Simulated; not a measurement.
**A computed series for Tl: response to strain**

Take Tl in the hcp (Mg type) structure (space group P6_3/mmc, No. 194; a = 3.476 Å, c = 5.472 Å; relaxed with 0.1 eV smearing) as the base. Axes: x lies along a and z along c of the hexagonal cell.

Strains are applied to the cell and any free atomic positions relax.

Method: PBEsol, PAW, 420 eV (scalar-relativistic without spin-orbit coupling).

Notes on the quantities. pressure: mean of the normal stresses, compression positive.

```json
[
 {"change": "base", "volume per atom": "28.63 Å³", "pressure": "0.0 GPa", "largest internal atomic displacement": "–"},
 {"change": "uniaxial strain ε_xx = −3.00 %", "volume per atom": "27.77 Å³", "pressure": "1.2 GPa", "largest internal atomic displacement": "0.034 Å"},
 {"change": "uniaxial strain ε_xx = −2.50 %", "volume per atom": "27.91 Å³", "pressure": "…", "largest internal atomic displacement": "…"},
 {"change": "uniaxial strain ε_xx = −1.50 %", "volume per atom": "28.20 Å³", "pressure": "0.5 GPa", "largest internal atomic displacement": "0.017 Å"},
 {"change": "uniaxial strain ε_xx = −0.50 %", "volume per atom": "28.48 Å³", "pressure": "0.2 GPa", "largest internal atomic displacement": "–"},
 {"change": "uniaxial strain ε_xx = +1.00 %", "volume per atom": "28.91 Å³", "pressure": "-0.3 GPa", "largest internal atomic displacement": "0.011 Å"},
 {"change": "uniaxial strain ε_xx = +1.50 %", "volume per atom": "29.06 Å³", "pressure": "-0.5 GPa", "largest internal atomic displacement": "0.016 Å"},
 {"change": "uniaxial strain ε_xx = +2.00 %", "volume per atom": "29.20 Å³", "pressure": "-0.6 GPa", "largest internal atomic displacement": "0.021 Å"},
 {"change": "uniaxial strain ε_xx = +2.50 %", "volume per atom": "29.34 Å³", "pressure": "-0.8 GPa", "largest internal atomic displacement": "0.026 Å"},
 {"change": "uniaxial strain ε_xx = +3.00 %", "volume per atom": "29.49 Å³", "pressure": "-0.9 GPa", "largest internal atomic displacement": "0.031 Å"}
]
```

Task: Some entries are withheld; estimate them.

Result: 
- uniaxial strain ε_xx = −2.50 %, pressure: 1.0 GPa
- uniaxial strain ε_xx = −2.50 %, largest internal atomic displacement: 0.028 Å

No phonon test of stability was made.
